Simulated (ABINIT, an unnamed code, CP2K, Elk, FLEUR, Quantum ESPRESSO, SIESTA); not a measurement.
**One structure in several programs: AlFe (P1, 2 atoms in the cell)**

Self-consistent single point.

```
CELL_PARAMETERS angstrom
      2.84551     0.00000     0.00000
      0.00000     2.84551     0.00000
      0.00000     0.00000     2.84551
ATOMIC_POSITIONS crystal
  Al 0.00287 0.99805 0.00256
  Fe 0.49713 0.50195 0.49744
```
Moments meant for the start (each program seeds them in its own way; μB, in the order of the atoms Al Fe): 0.0 4.0.

All programs got the same cell, k-point mesh and kind of occupations, and the same starting moments (in the unnamed code's words: kpoints.mp_grid.grid = 7 7 7; magnetization.spin_polarized = true; scf.occupations.method = gaussian; scf.occupations.width = 0.01 Ry); potentials, basis and cutoffs are each program's usual ones.

| code | model | pressure (GPa) | largest force (eV/Å) | size of the net moment (μB/atom) | k-points | cutoff |
|---|---|---|---|---|---|---|
| unnamed code | PBE, PAW files | 5.45 | 0.217 | 0.30 | 172 | 30.9 Ry |
| Elk | PBE, all-electron FP-LAPW, Elk's shipped species files, APW+lo basis with extra local orbitals | – | – | 0.30 | 343 | rgkmax 7.5 |
| CP2K | PBE, GPW, DZVP-MOLOPT-SR-GTH basis, GTH-PBE potentials (GTH_POTENTIALS) | 5.22 | 0.243 | 0.34 | 172 | grid 600 Ry |
| FLEUR | PBE, all-electron FLAPW (FLEUR), scalar-relativistic valence | – | – | 0.30 | 172 | Kmax 4 1/bohr |
| SIESTA | GGA PBE, numerical atomic orbitals DZP, PseudoDojo PBE standard norm-conserving potentials (rewritten from UPF to PSML) | 4.81 | 0.220 | 0.37 | 172 | grid 300 Ry |
| Quantum ESPRESSO | PBE, GBRV 1.5 ultrasoft (PBE) pseudopotentials | 5.69 | 0.219 | 0.32 | 172 | 50 Ry |
| ABINIT | PBE, norm-conserving pseudopotentials (PseudoDojo nc-sr-05 PBE standard) | 5.81 | 0.219 | 0.36 | 172 | 90 Ry |

A dash marks a value that a program does not give, or that is left out as unsure.

The spread over the programs that give each value: pressure within 1.00 GPa; largest force within 0.026 eV/Å; size of the net moment within 0.07 μB/atom.

The starting cell comes from a database of computed structures (which also holds hypothetical and non-ambient phases and stackings), without a prior relaxation at this level. Its atoms were displaced at random from the sites of space group no. 221. On the unnamed code's run: The moments shrank to a small part of their start, a low-spin state that need not be the lowest. In the base run, with a pressure of about 6 GPa the cell is away from its equilibrium volume at this level.

Task: Why do the programs differ, and what cannot be compared?

Result: Differences of this kind can come from the potentials, where these differ, and from what each basis and cutoff leave unconverged. The zero of total energies and Fermi levels follows the potentials and each program's conventions, so they are not compared here. CP2K and SIESTA use small atom-centred bases, whose incompleteness enters pressures, forces and empty levels differently from a plane-wave cutoff. Elk and FLEUR treat all electrons, but the usual bases taken here (sphere radii, linearisation, local orbitals, empty states) were not tested for convergence, so the values are no reference for the others. The unnamed code's pressure is given at a fixed set of plane waves, as the other plane-wave codes print theirs; with its correction for the finite basis it is 5.57 GPa. The smearing width is practically the same in all programs, so it does not explain the differences. Site moments depend on each program's spheres or projections; the total moment of the cell does not. The programs reduce the same mesh by symmetry to different extents, which changes the work and not the result.

Left out of this page: GPAW (unsound by tests on forces, stress, charge or solver warnings).

The unnamed code is a first-principles code.

Keys are those of the unnamed code.
